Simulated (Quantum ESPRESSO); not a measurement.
## Quantum ESPRESSO run on a (111) slab of K2Pt (cut from a parent of space group no. 225; 6 atoms in the cell): self-consistent single point

Level of theory: LDA (PW92), PseudoDojo standard norm-conserving (LDA) pseudopotentials (plane waves; Quantum ESPRESSO).

The input file:

```fortran
&control
    calculation = 'scf',
    prefix = 'k2pt',
    outdir = './work',
    pseudo_dir = './',
    tprnfor = .true.,
    tstress = .true.,
/
&system
    ibrav = 4,
    A = 5.33175592,
    C = 20.53001100,
    nat = 6,
    ntyp = 2,
    ecutwfc = 85,
    occupations = 'smearing',
    smearing = 'fd',
    degauss = 0.0036749,
/
&electrons
    conv_thr = 1.0e-11,
    mixing_beta = 0.4,
/
ATOMIC_SPECIES
K     39.0983  K.upf
Pt   195.0840  Pt.upf
ATOMIC_POSITIONS crystal
K     1.33333333    0.66666667    0.44698500
K     0.00000000    0.00000000    0.34096400
K     0.00000000    0.00000000    0.65903600
K     0.66666667    0.33333333    0.55301000
Pt    0.66666667    0.33333333    0.39397500
Pt    1.33333333    0.66666667    0.60602500
K_POINTS automatic
3 3 1  0 0 0
```

Log, with long lists cut:

```
     G-vector sticks info
     --------------------
     sticks:   dense  smooth     PW     G-vecs:    dense   smooth      PW
     Sum        2383    2383    649               361193   361193   51611

     bravais-lattice index     =            4
     lattice parameter (alat)  =      10.0756  a.u.
     unit-cell volume          =    3410.8053 (a.u.)^3
     number of atoms/cell      =            6
     number of atomic types    =            2
     number of electrons       =        72.00
     number of Kohn-Sham states=           43
     kinetic-energy cutoff     =      85.0000  Ry
     charge density cutoff     =     340.0000  Ry
     scf convergence threshold =      1.0E-11
     mixing beta               =       0.4000
     number of iterations used =            8  plain     mixing
     Exchange-correlation= SLA  PW   NOGX NOGC
                           (   1   4   0   0   0   0   0)

     crystal axes: (cart. coord. in units of alat)
               a(1) = (   1.000000   0.000000   0.000000 )
               a(2) = (  -0.500000   0.866025   0.000000 )
               a(3) = (   0.000000   0.000000   3.850516 )

     reciprocal axes: (cart. coord. in units 2 pi/alat)
               b(1) = (  1.000000  0.577350 -0.000000 )
               b(2) = (  0.000000  1.154701  0.000000 )
               b(3) = (  0.000000 -0.000000  0.259705 )

     ./K.upf
     Pseudo is Norm-conserving + core correction, Zval =  9.0
     Using radial grid of 2170 points,  6 beta functions with:

     ./Pt.upf
     Pseudo is Norm-conserving + core correction, Zval = 18.0
     Using radial grid of 1340 points,  8 beta functions with:

     atomic species   valence    mass     pseudopotential
     K                 9.00    39.09830     K ( 1.00)
     Pt               18.00   195.08400     Pt( 1.00)

     12 Sym. Ops., with inversion, found

   Cartesian axes

     site n.     atom                  positions (alat units)
         1        K      tau(   1) = (   1.0000000   0.5773503   1.7211229  )
         2        K      tau(   2) = (   0.0000000   0.0000000   1.3128873  )
         3        K      tau(   3) = (   0.0000000   0.0000000   2.5376286  )
         4        K      tau(   4) = (   0.5000000   0.2886751   2.1293738  )
         5        Pt     tau(   5) = (   0.5000000   0.2886751   1.5170070  )
         6        Pt     tau(   6) = (   1.0000000   0.5773503   2.3335089  )

     number of k points=     3  Fermi-Dirac smearing, width (Ry)=  0.0037
                       cart. coord. in units 2pi/alat
        k(    1) = (   0.0000000   0.0000000   0.0000000), wk =   0.2222222
        k(    2) = (   0.0000000   0.3849002   0.0000000), wk =   1.3333333
        k(    3) = (   0.3333333   0.5773503   0.0000000), wk =   0.4444444

     Dense  grid:   361193 G-vectors     FFT dimensions: (  60,  60, 240)

     Initial potential from superposition of free atoms

     starting charge      71.9355, renormalised to      72.0000

     negative rho (up, down):  4.986E-05 0.000E+00

     Self-consistent Calculation

     iteration #  1     ecut=    85.00 Ry     beta= 0.40
     Davidson diagonalization with overlap
     ethr =  1.00E-02,  avg # of iterations =  5.3

     Threshold (ethr) on eigenvalues was too large:
     Diagonalizing with lowered threshold

     Davidson diagonalization with overlap
     ethr =  7.79E-04,  avg # of iterations =  1.7

     negative rho (up, down):  2.757E-05 0.000E+00

     total energy              =    -761.85288863 Ry
     estimated scf accuracy    <       0.54564942 Ry

     iteration #  2     ecut=    85.00 Ry     beta= 0.40
     Davidson diagonalization with overlap
     ethr =  7.58E-04,  avg # of iterations =  4.7

     negative rho (up, down):  6.238E-06 0.000E+00

     total energy              =    -761.94152518 Ry
     estimated scf accuracy    <       0.35854367 Ry

     iteration #  3     ecut=    85.00 Ry     beta= 0.40
     Davidson diagonalization with overlap
     ethr =  4.98E-04,  avg # of iterations =  2.3

     negative rho (up, down):  1.977E-06 0.000E+00

     total energy              =    -761.99306861 Ry
     estimated scf accuracy    <       0.04952233 Ry

   [... 11 blocks of this kind left out ...]

     iteration # 15     ecut=    85.00 Ry     beta= 0.40
     Davidson diagonalization with overlap
     ethr =  2.07E-13,  avg # of iterations =  4.7

     total energy              =    -762.00153625 Ry
     estimated scf accuracy    <          5.0E-11 Ry

     iteration # 16     ecut=    85.00 Ry     beta= 0.40
     Davidson diagonalization with overlap
     ethr =  1.00E-13,  avg # of iterations =  2.0

     End of self-consistent calculation

          k = 0.0000 0.0000 0.0000 ( 45131 PWs)   bands (ev):

   -95.2621 -95.2579 -49.3611 -49.3611 -49.3569 -49.3569 -49.3167 -49.3126
   -29.8044 -29.8002 -29.1979 -29.1621 -13.5800 -13.5759 -13.4769 -13.4769
   -13.4727 -13.4727 -12.9692 -12.9589 -12.9589 -12.8597 -12.8444 -12.8444
    -1.9353  -1.3629  -0.0158  -0.0158  -0.0028  -0.0028   0.1068   0.1118
     0.1118   0.1206   0.1206   0.1475   1.4712   2.0724   2.9194   3.5961
     3.7922   3.7922   3.9736

          k = 0.0000 0.3849 0.0000 ( 45136 PWs)   bands (ev):

   -95.2621 -95.2579 -49.3611 -49.3611 -49.3569 -49.3569 -49.3167 -49.3126
   -29.8036 -29.7994 -29.1903 -29.1695 -13.5819 -13.5775 -13.4960 -13.4908
   -13.4813 -13.4767 -12.9945 -12.9825 -12.9722 -12.8373 -12.8309 -12.8204
    -1.2176  -0.8094  -0.1108  -0.0489  -0.0443   0.0299   0.0463   0.0714
     0.1044   0.1145   0.1417   0.1532   1.9948   2.0866   2.4307   3.2170
     3.8342   4.1247   4.1616

          k = 0.3333 0.5774 0.0000 ( 45267 PWs)   bands (ev):

   -95.2621 -95.2579 -49.3611 -49.3611 -49.3569 -49.3569 -49.3167 -49.3126
   -29.8032 -29.7991 -29.1810 -29.1787 -13.5824 -13.5768 -13.4996 -13.4962
   -13.4904 -13.4869 -12.9909 -12.9908 -12.9907 -12.8234 -12.8195 -12.8195
    -0.5827  -0.5790  -0.1030  -0.0619  -0.0588  -0.0260  -0.0007   0.0412
     0.0445   0.1219   0.1348   0.1372   2.3385   2.5077   2.5103   2.7627
     3.5626   3.5641   4.3104

     the Fermi energy is     0.8940 ev

!    total energy              =    -762.00153625 Ry
     estimated scf accuracy    <          3.1E-12 Ry
     smearing contrib. (-TS)   =      -0.00000023 Ry
     internal energy E=F+TS    =    -762.00153602 Ry

     The total energy is F=E-TS. E is the sum of the following terms:
     one-electron contribution =   -2186.05719539 Ry
     hartree contribution      =    1094.37440071 Ry
     xc contribution           =    -144.21914082 Ry
     ewald contribution        =     473.90039947 Ry

     convergence has been achieved in  16 iterations

     Forces acting on atoms (cartesian axes, Ry/au):

     atom    1 type  1   force =    -0.00000000   -0.00000000    0.00260926
     atom    2 type  1   force =     0.00000000    0.00000000    0.00724656
     atom    3 type  1   force =     0.00000000    0.00000000   -0.00724656
     atom    4 type  1   force =     0.00000000   -0.00000000   -0.00260926
     atom    5 type  2   force =    -0.00000000   -0.00000000    0.00144459
     atom    6 type  2   force =    -0.00000000   -0.00000000   -0.00144459

     Total force =     0.011082     Total SCF correction =     0.000005

          total   stress  (Ry/bohr**3)                   (kbar)     P=       -9.60
  -0.00008147   0.00000000   0.00000000          -11.98        0.00        0.00
   0.00000000  -0.00008147   0.00000000            0.00      -11.98        0.00
   0.00000000   0.00000000  -0.00003294            0.00        0.00       -4.85

   JOB DONE.
```

The run converged in 16 iterations.

The starting cell comes from a database of computed structures (which also holds hypothetical and non-ambient phases and stackings), without a prior relaxation at this level. The slab is cut from that crystal, and its faces are unrelaxed. Its lattice was rescaled by up to half a per cent.

Cost on one core of a shared machine: roughly 4 min.
